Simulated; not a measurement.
Start from ZnTe in the zinc blende structure (space group F-43m, No. 216).

```
CELL_PARAMETERS angstrom
      0.00000     3.05735     3.05735
      3.05735     0.00000     3.05735
      3.05735     3.05735     0.00000
ATOMIC_POSITIONS crystal
  Te 0.75000 0.75000 0.75000
  Zn 0.00000 0.00000 0.00000
```

Cartesian axes are those of the cell as printed.

Level of theory: r2SCAN/PAW, scalar-relativistic without spin-orbit coupling, earlier PAW set.

Strains are applied to the cell and any free atomic positions relax; under biaxial strain the out-of-plane vector relaxes too.

One change was made to it. Results:

The hole mass (principal values) comes out as 0.098, 0.46, 2.2 mₑ (at Γ); the energy goes up by 5.6 meV/atom.

Question: Which of these changes matches the shifts?
A. uniaxial strain ε_yy = −5.35 %
B. isotropic strain −2.09 %
C. biaxial strain −1.76 %, plane normal [110], relaxed out of plane

Answer: C, biaxial strain −1.76 %, plane normal [110], relaxed out of plane. For comparison, the energy relative to the base in the other runs: isotropic strain −2.09 % gives +19 meV/atom; uniaxial strain ε_yy = −5.35 % gives +19 meV/atom.

Spin-orbit coupling, missing from the scalar runs, can matter with Te. The levels and masses belong to the bands next to the band gap. Effective masses come from finite differences of ±0.01 Å⁻¹. Whether these cells are dynamically stable was not tested.
